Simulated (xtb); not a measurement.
xtb 6.7.1, GFN2-xTB: Cu(Br)(NMe2)(dme) (C[N](C)[Cu]1([Br])<-[O](C)CC[O]->1C), charge 0, multiplicity 2, 27 atoms. The geometry is a generated start, not checked to be a minimum at this level.

```json
{
 "run_flags": "--grad",
 "method": "GFN2-xTB",
 "--acc": "1 (default)",
 "--etemp (K)": "300 (default)",
 "basis_functions": "72",
 "valence_electrons": "75"
}
```

```xyz
27

Cu     0.0647    -0.5503    -1.0185
Br     1.7667    -0.2018    -2.4657
N     -1.5737    -1.3147    -0.6390
C     -2.5833    -0.6234     0.1082
C     -1.7009    -2.7394    -0.5177
H     -3.5814    -0.9001    -0.2572
H     -2.5460    -0.8902     1.1767
H     -2.4570     0.4531     0.0054
H     -1.5370    -3.0696     0.5197
H     -2.7119    -3.0573    -0.8024
H     -0.9820    -3.2374    -1.1648
C     -0.1418     2.6444    -1.3295
O     -0.1097     1.6737    -0.3032
C      1.0186     1.7938     0.5402
C      0.9553     0.6403     1.5402
O      1.1174    -0.6228     0.9226
C      2.4672    -1.0462     0.8102
H     -1.0445     2.4553    -1.9080
H      0.7312     2.5650    -1.9835
H     -0.1840     3.6504    -0.8993
H      0.9952     2.7536     1.0713
H      1.9436     1.7460    -0.0531
H     -0.0424     0.6281     1.9851
H      1.7077     0.7781     2.3229
H      3.0643    -0.3756     0.1881
H      2.4463    -2.0300     0.3461
H      2.9172    -1.1228     1.8051
```

Charge 0 and multiplicity 2 are set for this test and not shown to be the ground state. GFN-xTB has no spin term: --uhf 1 sets the occupations alone.

One run each on 1 thread. Values of broydamp tried: 0.02, 0.05, 0.1, 0.2, 0.4 (default), 0.6, 0.8, 1.

Task: How does the count of SCC iterations change with broydamp, and where is it least?

Result: Fewest SCC iterations: 0.6 with 18. The count rises to 43 at 0.02. All converge to one solution.

```json
[
 {"broydamp": "0.02", "SCC iterations": "43", "end": "same solution"},
 {"broydamp": "0.05", "SCC iterations": "38", "end": "same solution"},
 {"broydamp": "0.1", "SCC iterations": "31", "end": "same solution"},
 {"broydamp": "0.2", "SCC iterations": "25", "end": "same solution"},
 {"broydamp": "0.4 (default)", "SCC iterations": "21", "end": "same solution"},
 {"broydamp": "0.6", "SCC iterations": "18", "end": "same solution"},
 {"broydamp": "0.8", "SCC iterations": "21", "end": "same solution"},
 {"broydamp": "1", "SCC iterations": "24", "end": "same solution"}
]
```
